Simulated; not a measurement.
Take KTaO$_{3}$ in the cubic perovskite structure (space group Pm-3m, No. 221; a = 4.024 Å) as the base. Axes: x, y, z lie along the cube axes.

Computed with PBE (plane waves to 420 eV, PAW, spin-orbit coupling left out).

Modification: a pure shear with ε_xy = ε_yx = 0.0100; the atoms relax in the strained cell.

### Question
Predict the stress tensor and what it implies for the stiffness.

### Answer
Stress of the strained cell less that of the base (GPa, compression positive):
```
   0.02   -1.97    0.00
  -1.97    0.02    0.00
   0.00    0.00    0.01
```

Then −Δσ/γ with γ = 2ε = 0.0200 gives relaxed-ion elastic constants: C66 ≈ 99 GPa.

Stability against distortions was not tested.

The program is a code for electronic structure.
